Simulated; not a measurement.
## Pressure series in Cr3C2

Consider Cr3C2 (space group Cmcm, No. 63; a = 2.7858 Å, b = 9.1122 Å, c = 6.8355 Å; non-magnetic; a cell from a computed database, its experimental status unchecked).

Cell and atoms are relaxed at each pressure.

Level of theory: Kohn–Sham DFT with the PBEsol functional, run with PAW and 420 eV plane waves, no SOC.

```
pressure (GPa)  volume per atom (Å³/atom)
--------------  -------------------------
-2                                  8.728
-1                                  8.701
0                                   8.676
0.3                                 8.668
0.7                                 8.658
1.5                                 8.638
3                                   8.600
5                                       ?
7.5                                 8.493
```

**Question.** Fit the third-order Birch–Murnaghan form P(V) = (3B₀/2)[(V₀/V)^(7/3) − (V₀/V)^(5/3)]·[1 + (3/4)(B₀′ − 4)((V₀/V)^(2/3) − 1)] (squares taken in P) to the rows shown and predict the withheld row.

**Answer.** Least squares on the printed values gives V₀ = 8.676 Å³/atom, B₀ = 338 GPa, B₀′ = 3.9; this predicts 8.552 Å³/atom, and the run gives 8.552 Å³/atom, in agreement.

Load acts through the strain it causes; cell and atoms are relaxed under it. Whether these cells are dynamically stable was not tested. No other phases were tried under pressure. Starting moments died away, wholly or in part, for the base; another magnetic solution may exist. All final runs are without spin polarisation.
